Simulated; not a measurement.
The reference is CsPbCl₃ in the cubic perovskite structure (space group Pm-3m, No. 221).

```
CELL_PARAMETERS angstrom
      5.73561     0.00000     0.00000
      0.00000     5.73561     0.00000
      0.00000     0.00000     5.73561
ATOMIC_POSITIONS crystal
  Cs 0.00000 0.00000 0.00000
  Pb 0.50000 0.50000 0.50000
  Cl 0.50000 0.00000 0.50000
  Cl 0.00000 0.50000 0.50000
  Cl 0.50000 0.50000 0.00000
```

Cartesian axes are those of the cell as printed.

Method: PBE (plane waves to 420 eV, PAW, no spin-orbit coupling).

Strains are applied to the cell and any free atomic positions relax.

One change was made to it. Results:

| quantity | base | after |
|---|---|---|
| energy relative to the base (free energy F) | 0 meV/atom | 0.0 meV/atom |
| band gap | 2.21 eV | 2.20 eV |

Which change produced these results?
A) tensor shear ε_xy = +0.33 %
B) tensor shear ε_xy = +1.67 %
C) tensor shear ε_xy = +2.00 %

A, tensor shear ε_xy = +0.33 %. For comparison, the band gap in the other runs: tensor shear ε_xy = +2.00 % gives 2.14 eV; tensor shear ε_xy = +1.67 % gives 2.15 eV.

Spin-orbit coupling, missing from the scalar runs, can matter with Pb. No phonon test of stability was made. Many cubic perovskites are stable only at high temperature; tilts and polar distortions were not tested. This is not the structure that CsPbCl3 has at room temperature and ambient pressure.

The program is a code for electronic structure.
